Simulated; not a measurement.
Cell and atoms of molten Si14B14C14N28: The frame is taken from the liquid, at a set temperature of 3300 K (mean kinetic temperature of the stretch 3294 K), run with the CHGNet potential and a short-range wall. N atoms were pushed apart under 1.9 Å during the dynamics, to hinder bonds among them. The volume is set by the preparation, not predicted. It is a model cell: composition and starting density were chosen by hand, and all elements were melted together. Levels lie close to the Fermi energy in this frame, and no moments were tried. The stretch lasted under a few ps.

```
BCN2Si
1.0
    9.48510     0.00000     0.00000
    0.00000     9.48510     0.00000
    0.00000     0.00000     9.48510
Si B C N
14 14 14 28
Cartesian
  4.92114   0.36412   0.48411
  1.56507   0.39362   3.22278
  1.45779   5.45661   7.86249
  7.31417   7.42797   2.85757
  3.67509   4.80571   2.01364
  8.30586   3.65179   6.00557
  7.57609   9.28505   1.31258
  5.70226   3.74163   7.65762
  2.60790   9.05584   7.16788
  6.50630   5.10633   0.03182
  4.95320   7.76465   3.81642
  5.34004   0.86139   7.77528
  2.33683   0.34780   0.86781
  3.32108   6.83687   1.59953
  0.01926   8.43615   6.08479
  6.77594   7.53760   5.85329
  9.14780   3.90632   0.90507
  9.04688   6.29197   6.47183
  7.99894   1.01461   3.47099
  6.10625   8.29700   1.58104
  4.14800   7.14902   6.43545
  2.45547   6.46396   4.17557
  9.47661   4.23981   3.47571
  6.81613   1.88987   6.03393
  3.05606   2.61189   1.04970
  3.00161   2.50921   7.13427
  3.85777   5.03010   5.99596
  0.91171   2.72319   1.67928
  6.92450   0.37091   7.04489
  7.34708   1.95707   9.25198
  4.21604   5.89142   7.25947
  0.98123   2.98853   8.18654
  2.99177   2.69383   5.01097
  3.61796   8.34759   2.35380
  4.95559   9.03572   2.37913
  0.83301   1.15223   1.87316
  5.82216   3.61242   1.41619
  1.42031   8.87320   5.89101
  0.83896   8.47440   4.46521
  1.21921   7.11928   4.69470
  2.19542   7.46365   8.61209
  1.97701   2.98836   4.10982
  5.53849   5.70416   7.92993
  3.80700   3.80445   5.34936
  2.05104   3.49225   1.04871
  2.26149   8.74632   2.09234
  3.54799   1.46397   0.58892
  5.10780   3.61169   2.46157
  8.39501   7.42349   6.45574
  8.71414   4.60597   4.75767
  4.16631   8.99975   7.37860
  4.33526   7.67268   5.30399
  3.38358   6.13761   3.31463
  2.04393   2.49433   8.14741
  4.53454   2.52599   7.58529
  7.76311   9.17147   2.94407
  6.67565   8.65237   6.71860
  9.41177   4.99917   7.06730
  2.11927   6.60152   0.09490
  6.61134   7.55115   4.47950
  1.78229   8.79421   8.54143
  6.77772   6.99369   1.08396
  2.63660   1.81510   5.89313
  1.13576   3.30818   3.24625
  6.25831   2.38945   8.85087
  7.36674   1.48156   4.61418
  6.91322   3.36986   6.44072
  0.12969   3.68820   8.78615
  9.19133   4.39150   2.04233
  8.15715   1.03206   0.44325
```

Computed with PBE, scalar-relativistic without spin-orbit coupling (plane waves to 420 eV, PAW). Sampling: the zone centre alone; Fermi-Dirac width 0.1 eV; no spin polarisation. One k-point is coarse where levels lie close to the Fermi energy, as here: forces can move by some tenths of an eV/Å on a denser mesh.

What static pressure (without the ions' kinetic part) does the frame have on this sampling and cutoff?

6.59 GPa

Which atoms bear the largest forces, and how large is the r.m.s. force component?

Si6 (10.88 eV/Å along [0.92, 0.33, -0.20]), N67 (10.43 eV/Å along [-0.90, -0.30, 0.31]), N70 (8.06 eV/Å along [-0.38, 0.71, -0.59]), B17 (7.51 eV/Å along [0.06, -0.29, -0.96]), C32 (7.03 eV/Å along [-0.82, 0.37, 0.44]), Si13 (6.92 eV/Å along [-0.87, 0.03, -0.50]), N50 (6.61 eV/Å along [0.35, -0.16, -0.92]), N61 (6.47 eV/Å along [-0.01, -0.04, 1.00]). The r.m.s. component is 2.51 eV/Å.
